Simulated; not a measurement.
Start from PtS in the NiAs type structure (space group P6_3/mmc, No. 194; a = 3.751 Å, c = 5.550 Å; a hypothetical phase, not in the database extracts checked; relaxed with 0.1 eV smearing). Axes: x lies along a and z along c of the hexagonal cell.

(Cell as relaxed with PBE.)

Levels (PAW): PBE (420 eV, scalar-relativistic without spin-orbit coupling); r2SCAN (500 eV, no spin-orbit coupling).

Each level relaxes its own structure.

```csv
base,PBE,r2SCAN
volume per atom,16.90 Å³,16.58 Å³
lattice parameter a,3.751 Å,3.704 Å
band gap,zero,zero
```

The change: tensile biaxial strain of 0.89 % in the plane normal to [001], as in epitaxy on a mismatched substrate; the out-of-plane cell vector and the atoms relax.

```csv
quantity,PBE,r2SCAN
out-of-plane strain,-0.76 %,(withheld)
band gap,zero,(withheld)
mean in-plane stress (compression positive),-1.7 GPa,(withheld)
```

Q: Predict the r2SCAN column.

A: 
- out-of-plane strain, r2SCAN: -0.98 %
- band gap, r2SCAN: zero
- mean in-plane stress (compression positive), r2SCAN: -1.4 GPa

PBE's out-of-plane strain lies 0.22 % above r2SCAN's; PBE's in-plane stress lies 0.3 GPa below r2SCAN's; the two agree on the band gap. Neither level is exact; r2SCAN is the comparison here, not a measurement.

No phonon test of stability was made. The final runs are not spin-polarised.
